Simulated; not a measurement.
Take AgCl in the rock salt structure (space group Fm-3m, No. 225; a = 5.447 Å) as the base. Axes: x, y, z lie along the cube axes.

Method: PBEsol (plane waves to 420 eV, PAW, without spin-orbit coupling).

Base values:

| Quantity | Result |
|---|---|
| Band gap | 0.72 eV |
| Smallest direct gap | 3.03 eV |
| Electron mass | 0.25 mₑ (at Γ) |

Modification: the cell is compressed by 2.00 % along z with no lateral relaxation, atoms relaxed at fixed cell.

Problem. What does the calculation give for the band gap after the change?

Solution. The band gap falls by 0.06 eV to 0.66 eV.

Problem. Predict the new stress.

Solution. The stress (xx, yy, zz, yz, xz, xy; compression positive) comes out as (0.99, 0.99, 1.78, 0.00, 0.00, 0.00) GPa.

Problem. What does the calculation give for the smallest direct gap after the change?

Solution. The smallest direct gap increases by 0.07 eV to 3.10 eV.

Problem. What happens to the energy relative to the base?

Solution. The energy grows by 2.1 meV/atom.

Problem. What does the calculation give for the electron mass after the change?

Solution. The electron mass goes from 0.25 mₑ (at Γ) to 0.24 mₑ along z, 0.26 mₑ across (at Γ).

The cells carry an imposed strain or load. Masses are band curvatures over ±0.01 Å⁻¹ around the edge. No phonon test of stability was made.

The program is a quantum-chemistry and plane-wave code.
